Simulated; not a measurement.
Model: beta-cristobalite SiO2(100) with geminal silanols, 2x2 cell, lowest Si atoms H-capped and held; cell 10.3 x 10.3 Å; in-plane lattice constant set by hand; about 5 Å thick over the host's atoms, 20 atoms held. The numbers are results of PBE-D3(BJ) (plane waves to 420 eV, PAW), not measurements. Sampling: 1x1x1 k points. The slab states were run without spin polarisation. Results hold for this slab, coverage and mesh. All energies are electronic energies at 0 K, without vibrations. Each state was relaxed from one prepared geometry.

End state of this step: SiCl4 exchanges a ligand with a surface O-H group and HCl forms. Atoms near the product:

```
atom    x (Å)   y (Å)   z (Å)
------  -----  ------  ------
Si(2)   5.233   0.365   5.724
O(16)   5.742   1.618   4.821
O(18)   4.964   4.213   4.865
O(36)   1.375  -0.043   6.689
H(37)   1.221   0.103   7.637
O(40)   1.986   5.060   6.047
H(41)   2.168   4.378   6.726
O(44)   3.891   0.812   6.552
H(45)   3.011   0.358   6.443
O(46)   6.503   0.078   6.730
O(50)   5.189   5.526   7.139
H(51)   3.389   2.039   7.505
Si(a0)  4.973   6.600   8.320
Cl(a1)  3.460   7.882   7.864
Cl(a2)  2.725   2.890   8.304
Cl(a3)  4.592   5.650  10.064
Cl(a4)  6.710   7.700   8.557
```

What energy does it take to move HCl into the gas, one a cell, with the surface relaxed behind it, and what are its closest contacts before it leaves?

0.54 eV. Its closest contacts to the rest of the cell: H(51)...O(44) 1.63 Å, H(51)...H(45) 2.02 Å, Cl(a2)...H(41) 2.24 Å.

The cristobalite slab is an idealised model of a hydroxylated silica surface, not a relaxed bulk phase.
